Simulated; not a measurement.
AuI (P4₂/ncm, No. 138) was calculated with r²SCAN+rVV10 (plane waves, PAW).

Numerical settings: plane-wave cutoff 500 eV, 10×10×4 k mesh (along the axes of the cell as run), Fermi–Dirac smearing 0.05 eV, scalar-relativistic PAW data made under PBE.

Cell (relaxed at this level):

AuI is modelled in the tetragonal space group P4₂/ncm, origin choice 1 (No. 138), Pearson symbol tP8. Conventional cell: a = b = 4.2503 Å, c = 14.1346 Å, α = β = γ = 90.00°. Au on 4c is surrounded by 2 I at 2.631 Å (linear). I on 4e has 2 Au at 2.631 Å (bent). (Neighbours: up to the widest gap in distance over summed covalent radii, below 1.35, at either atom; cation-cation and far metal-metal contacts left out.)

Predict the band gap.


- band gap = 1.61 eV (on the SCF k mesh)

Spin–orbit coupling is not included; with these elements it can move the gap by several tenths of an eV or more.
